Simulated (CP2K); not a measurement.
Worked example: self-consistent single point of CsCl (Pm-3m, 2 atoms in the cell) in CP2K.

Method: LDA (Pade form), GPW, DZVP-MOLOPT-SR-GTH basis, GTH-PADE potentials (GTH_POTENTIALS) run with CP2K 2026.2.

```xyz
2
Lattice="4.1159 0.0000 0.0000 0.0000 4.1159 0.0000 0.0000 0.0000 4.1159" Properties=species:S:1:pos:R:3 pbc="T T T"
Cs     0.0000     0.0000     0.0000
Cl     2.0580     2.0580     2.0580
```

Reference input (self-consistent single point, DFT PBE, GPW, DZVP-MOLOPT-SR-GTH basis, GTH-PBE potentials (GTH_POTENTIALS)): CUTOFF = 500 Ry; REL_CUTOFF = 50 Ry; SMEAR/METHOD = FERMI_DIRAC; ELECTRONIC_TEMPERATURE = 116.05 K; KPOINTS/SCHEME = MONKHORST-PACK 4 4 4; GAMMA_CENTERED = T; XC_FUNCTIONAL = PBE; Cs/BASIS_SET = DZVP-MOLOPT-SR-GTH; Cs/POTENTIAL = GTH-PBE-q9; Cl/BASIS_SET = DZVP-MOLOPT-SR-GTH; Cl/POTENTIAL = GTH-PBE-q7; METHOD = GPW. This run's input differs from it in these lines:

```diff
@@ -43,3 +43,3 @@
     &XC
-      &XC_FUNCTIONAL PBE
+      &XC_FUNCTIONAL PADE
       &END XC_FUNCTIONAL
@@ -74,3 +74,3 @@
       BASIS_SET DZVP-MOLOPT-SR-GTH
-      POTENTIAL GTH-PBE-q9
+      POTENTIAL GTH-PADE-q9
     &END KIND
@@ -78,3 +78,3 @@
       BASIS_SET DZVP-MOLOPT-SR-GTH
-      POTENTIAL GTH-PBE-q7
+      POTENTIAL GTH-PADE-q7
     &END KIND
```

The program printed (abridged):

```
 SCF WAVEFUNCTION OPTIMIZATION

  Step     Update method      Time    Convergence         Total energy    Change
     1 NoMix/Diag. 0.20E+00      -     2.11971074       -35.3938695188 -3.54E+01
     2 Broy./Diag. 0.20E+00      -     0.05374244       -35.1399772019  2.54E-01
     3 Broy./Diag. 0.20E+00      -     0.12043284       -35.2820391189 -1.42E-01
     4 Broy./Diag. 0.20E+00      -     0.02432950       -35.3579580551 -7.59E-02
     5 Broy./Diag. 0.20E+00      -     0.01960055       -35.2989915204  5.90E-02
     6 Broy./Diag. 0.20E+00      -     0.00684206       -35.3214385065 -2.24E-02
   [... 2 lines left out ...]
     9 Broy./Diag. 0.20E+00      -     0.00022636       -35.3276563115  2.91E-04
    10 Broy./Diag. 0.20E+00      -     0.00000345       -35.3276169216  3.94E-05
    11 Broy./Diag. 0.20E+00      -     0.00000136       -35.3276061176  1.08E-05
    12 Broy./Diag. 0.20E+00      -     0.00000028       -35.3276075604 -1.44E-06
  *** SCF run converged in    12 steps ***

  Overlap energy of the core charge distribution:               0.00000000000000
  Self energy of the core charge distribution:                -76.02798656344766
  Core Hamiltonian energy:                                     15.82858379872481
  Hartree energy:                                              30.92892150917216
  Exchange-correlation energy:                                 -6.05712630482448
  Electronic entropic energy:                                  -0.00000000000000
  Fermi energy:                                                 0.15387163263715

  Total energy:                                               -35.32760756037516
  Total energy (extrapolated to T->0):                        -35.32760756037516

   [... lines left out ...]

 STRESS| Analytical stress tensor [bar]
 STRESS|                        x                   y                   z
 STRESS|      x       -1.95798605911E+04   1.21479350477E-06   1.21258559027E-06
 STRESS|      y        1.21479350477E-06  -1.95799029747E+04   1.21371383428E-06
 STRESS|      z        1.21258559027E-06   1.21371383428E-06  -1.95797729575E+04
 STRESS| 1/3 Trace                                            -1.95798455078E+04
```

The run converged in 12 iterations. Against the reference run the pressure goes from 1.13 to -1.96 GPa and the gap on the mesh goes from 5.260 to 4.842 eV.

The starting cell comes from a database of computed structures (which also holds hypothetical and non-ambient phases and stackings), without a prior relaxation at this level. Its lattice was rescaled by a random factor within 2.5 % of one. Values carry the incompleteness of an atom-centred basis.
